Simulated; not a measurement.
The reference is AlRu in the CsCl type structure (space group Pm-3m, No. 221; a = 3.0037 Å).

Structures relaxed with DFT with PBE, PAW potentials and a 420 eV plane-wave cutoff, no spin-orbit coupling.

Base:

Simulated powder pattern, Co Kα, λ = 1.79026 Å (kinematic, ideal powder, no thermal factors, no anomalous dispersion; the 14 strongest lines at most, above 2 %, up to 2θ = 90°):

```tsv
2θ (°)	I/Imax (%)	hkl
34.68	48	(100)
49.85	100	(110)
62.15	12	(111)
73.17	16	(200)
83.57	15	(210)
```

After one change:

Simulated powder pattern, Co Kα, λ = 1.79026 Å (kinematic, ideal powder, no thermal factors, no anomalous dispersion; the 14 strongest lines at most, above 2 %, up to 2θ = 90°):

```json
[
 {"2θ (°)": "34.85", "I/Imax (%)": "48"},
 {"2θ (°)": "50.11", "I/Imax (%)": "100"},
 {"2θ (°)": "62.48", "I/Imax (%)": "12"},
 {"2θ (°)": "73.58", "I/Imax (%)": "16"},
 {"2θ (°)": "84.06", "I/Imax (%)": "16"}
]
```

Task: Which of these changes matches the shifts?
A. pressure 5 GPa
B. pressure 3 GPa
C. pressure 7.5 GPa
D. pressure −1 GPa

Result: B, pressure 3 GPa. Its volume per atom is 13.36 Å³ against 13.55 Å³, and its space group is Pm-3m (No. 221).

Load acts through the strain it causes; cell and atoms are relaxed under it. No phonon test of stability was made. Competing high-pressure phases were not computed. All final runs are without spin polarisation.
